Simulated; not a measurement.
```
CELL_PARAMETERS angstrom
      7.26807     0.00000     0.00000
      0.00000     6.82890     0.00000
      0.00000     0.00000    22.84137
ATOMIC_POSITIONS crystal
  Cd 0.98496 0.00958 0.00000
  S  0.01082 0.38180 0.00000
  Cd 0.68171 0.50958 0.00000
  S  0.65585 0.88180 0.00000
  Cd 0.49820 0.99258 0.09475
  Se 0.51739 0.38086 0.09695
  Cd 0.16847 0.49258 0.09475
  Se 0.14927 0.88086 0.09695
  Cd 0.99458 0.99364 0.19760
  Se 0.02007 0.38069 0.19674
  Cd 0.67209 0.49364 0.19760
  Se 0.64660 0.88069 0.19674
  Cd 0.49318 0.99364 0.29763
  Se 0.52104 0.38023 0.29849
  Cd 0.17349 0.49364 0.29763
  Se 0.14562 0.88023 0.29849
  Cd 0.99199 0.99451 0.39919
  Se 0.02206 0.38085 0.39893
  Cd 0.67468 0.49451 0.39919
  Se 0.64461 0.88085 0.39893
  Cd 0.49226 0.99406 0.50000
  Se 0.52194 0.38054 0.50000
  Cd 0.17441 0.49406 0.50000
  Se 0.14472 0.88054 0.50000
  Cd 0.99199 0.99451 0.60081
  Se 0.02206 0.38085 0.60107
  Cd 0.67468 0.49451 0.60081
  Se 0.64461 0.88085 0.60107
  Cd 0.49318 0.99364 0.70237
  Se 0.52104 0.38023 0.70151
  Cd 0.17349 0.49364 0.70237
  Se 0.14562 0.88023 0.70151
  Cd 0.99458 0.99364 0.80240
  Se 0.02007 0.38069 0.80326
  Cd 0.67209 0.49364 0.80240
  Se 0.64660 0.88069 0.80326
  Cd 0.49820 0.99258 0.90525
  Se 0.51739 0.38086 0.90305
  Cd 0.16847 0.49258 0.90525
  Se 0.14927 0.88086 0.90305
```

Method: PBE (plane waves to 420 eV, PAW). Scalar-relativistic, without spin–orbit coupling; PBE gaps are too small against experiment. Its k-point mesh 4×4×1, Fermi–Dirac width 0.01 eV.

**Question.** This cell holds two materials in layers. Name them, and give its gap.

**Answer.** A (11-20) superlattice of 1 layers of CdS and 9 of CdSe (both in the wurtzite type), in-plane lattice that of CdS; the cell holds Cd20S2Se18.
- strain of bulk CdSe held on this lattice, in plane and along the normal: -4.25 and -4.55 %, then +5.16 %
- PBE gap of the superlattice over the mesh and listed points off it: 0.60 eV
